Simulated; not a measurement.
## Variants of one calculation on Rb2Te (Fm-3m, 3 atoms in the cell)

```yaml
crystal:
  lattice:
    - [0.00000, 4.34532, 4.34532]
    - [4.34532, 0.00000, 4.34532]
    - [4.34532, 4.34532, 0.00000]
  atoms:
    - { symbol: Rb, position: [0.25000, 0.25000, 0.25000] }
    - { symbol: Rb, position: [0.75000, 0.75000, 0.75000] }
    - { symbol: Te, position: [0.00000, 0.00000, 0.00000] }
```

Base run A: the program with HSE06, default PAW files made with PBE, self-consistent single point.

Its settings: basis.ecutwfc = 30.9 Ry; kpoints.mp_grid.grid = 5 5 5; hamiltonian.xc = hse06; hamiltonian.pseudopotentials = {kind: paw} (the program's default PAW files); scf.occupations.method = fixed.

The starting cell comes from a database of computed structures (which also holds hypothetical and non-ambient phases and stackings), without a prior relaxation at this level. Its lattice was rescaled by a random factor within 2.5 % of one. Spin-orbit coupling is off. The program's pressure includes its estimate of the finite-basis (Pulay) stress.

ΔF is the free energy per atom less that of run A. A dash stands where there is no value to compare (another energy zero or no entropy term, no result, no spin, no clean gap, or a mesh too coarse for one). Absolute energies have different zeros for different potentials, functionals, Hubbard and dispersion terms and are not compared across them.

These are the values that this program gave, and no reference. The shifted mesh of run F misses Γ, where run A has its conduction band minimum, so the gap on that mesh comes out too wide.

Runs:
- B: hamiltonian.xc: hse06 → pbesol [PBEsol]
- C: hamiltonian.xc: hse06 → pbe0 [PBE0]
- D: kpoints.mp_grid.grid: 5 5 5 → 3 3 3
- E: kpoints.mp_grid.grid: 5 5 5 → 4 4 4
- F: kpoints.mp_grid.shift: default → 0 0 0.5
- G: scf.convergence.dr2_threshold: default (1e-07 eV) → 1e-06 eV
- H: scf.mixing.algorithm: default (the program chose MSR1) → broyden; scf.mixing.beta: default → 0.1
- I: scf.exx.singularity: default → none
- J: scf.mixing.algorithm: default (the program chose MSR1) → broyden

| run | ΔF (meV/atom) | pressure (GPa) | gap on the mesh (eV) | k-points |
|---|---|---|---|---|
| A | 0.00 | -0.51 | 2.575 | 10 |
| B | – | -0.94 | 1.770 | 10 |
| C | – | -0.53 | 3.238 | 10 |
| D | 0.78 | -0.51 | 2.592 | 4 |
| E | 0.07 | -0.51 | 2.567 | 8 |
| F | -0.01 | -0.51 | 2.754 | 19 |
| G | 0.00 | -0.51 | 2.575 | 10 |
| H | 0.00 | -0.51 | 2.575 | 10 |
| I | – | -0.51 | 2.575 | 10 |
| J | 0.00 | -0.51 | 2.575 | 10 |

Run F against A: The free energy is nearly the same (within 1 meV/atom), the pressure stays at -0.51 GPa and the gap on the mesh goes from 2.575 to 2.754 eV.

Run E against A: The free energy stays essentially unchanged (within 1 meV/atom), the pressure stays at -0.51 GPa and the gap on the mesh moves little (2.575 to 2.567 eV).

Run D against A: The free energy hardly moves (within 1 meV/atom), the pressure stays at -0.51 GPa and the gap on the mesh goes from 2.575 to 2.592 eV.

Left out of this page: 1 run of the series stopped by limits of time or memory.

Keys are those of the program.
